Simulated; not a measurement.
Starting structure for CF2 on the 1x1 (100) surface of rock-salt TiC (cut with top plane C + Ti), one in a 2x2 cell, started at the site 'bridge C-Ti (span 2.2 Å)'.

Host crystal: rock-salt TiC, a metal or without a clear band gap (PBE).

```yaml
crystal:
  lattice:
    - [6.12783, 0.00000, 0.00000]
    - [0.00000, 6.12783, 0.00000]
    - [0.00000, 0.00000, 25.50000]
  atoms:
    - { symbol: C, position: [0.00000, 0.00000, 0.37102] }
    - { symbol: C, position: [0.00000, 0.50000, 0.37102] }
    - { symbol: C, position: [0.50000, 0.00000, 0.37102] }
    - { symbol: C, position: [0.50000, 0.50000, 0.37102] }
    - { symbol: Ti, position: [0.25000, 0.25000, 0.37574] }
    - { symbol: Ti, position: [0.25000, 0.75000, 0.37574] }
    - { symbol: Ti, position: [0.75000, 0.25000, 0.37574] }
    - { symbol: Ti, position: [0.75000, 0.75000, 0.37574] }
    - { symbol: C, position: [0.25000, 0.25000, 0.45751] }
    - { symbol: C, position: [0.25000, 0.75000, 0.45751] }
    - { symbol: C, position: [0.75000, 0.25000, 0.45751] }
    - { symbol: C, position: [0.75000, 0.75000, 0.45751] }
    - { symbol: Ti, position: [0.00000, 0.00000, 0.45820] }
    - { symbol: Ti, position: [0.00000, 0.50000, 0.45820] }
    - { symbol: Ti, position: [0.50000, 0.00000, 0.45820] }
    - { symbol: Ti, position: [0.50000, 0.50000, 0.45820] }
    - { symbol: C, position: [0.00000, 0.00000, 0.54249] }
    - { symbol: C, position: [0.00000, 0.50000, 0.54249] }
    - { symbol: C, position: [0.50000, 0.00000, 0.54249] }
    - { symbol: C, position: [0.50000, 0.50000, 0.54249] }
    - { symbol: Ti, position: [0.25000, 0.25000, 0.54180] }
    - { symbol: Ti, position: [0.25000, 0.75000, 0.54180] }
    - { symbol: Ti, position: [0.75000, 0.25000, 0.54180] }
    - { symbol: Ti, position: [0.75000, 0.75000, 0.54180] }
    - { symbol: C, position: [0.25000, 0.25000, 0.62898] }
    - { symbol: C, position: [0.25000, 0.75000, 0.62898] }
    - { symbol: C, position: [0.75000, 0.25000, 0.62898] }
    - { symbol: C, position: [0.75000, 0.75000, 0.62898] }
    - { symbol: Ti, position: [0.00000, 0.00000, 0.62426] }
    - { symbol: Ti, position: [0.00000, 0.50000, 0.62426] }
    - { symbol: Ti, position: [0.50000, 0.00000, 0.62426] }
    - { symbol: Ti, position: [0.50000, 0.50000, 0.62426] }
    - { symbol: C, position: [0.12500, 0.12500, 0.70820] }
    - { symbol: F, position: [0.29798, 0.12500, 0.73957] }
    - { symbol: F, position: [0.95202, 0.12500, 0.73957] }
```

The numbers are results of PBE (plane waves to 420 eV, PAW), not measurements.

Set-up: 35 atoms, 6.6 Å thick at the start under the adsorbate (thin: gaps and levels are the slab's own); mesh 5x5x1; 0.1 eV smearing; dipole correction on; 16 atoms held, the rest relaxed; no symmetry held; no spin, no spin-orbit, no U, no dispersion correction. Held atoms (counted from 1): 1, 2, 3, 4, 5, 6, 7, 8, 9, 10, 11, 12, 13, 14, 15, 16.

### Question
Which atoms move most when this structure relaxes, how far, and what energy is gained?

### Answer
the energy falls by 2.13 eV. At the end it is bonded to C + 3 Ti. In PBE it is, or lies within 0.03 eV of, the lowest of the starts that converged. Moves over a fifth of the largest (Å, atoms counted from 1):

| atom | Δx | Δy | Δz |
|---|---|---|---|
| F35 | 0.88 | 1.41 | -0.67 |
| C33 | 0.40 | 0.40 | -0.68 |
| F34 | 0.34 | -0.17 | -0.66 |

Path of the relaxation:

```csv
step,E − E_final (eV),largest force component (eV/Å)
1,2.128,2.567
3,1.442,1.397
6,1.155,0.161
8,1.102,0.164
10,0.987,0.606
12,0.410,1.347
16,0.005,0.149
19,0.000,0.013
```
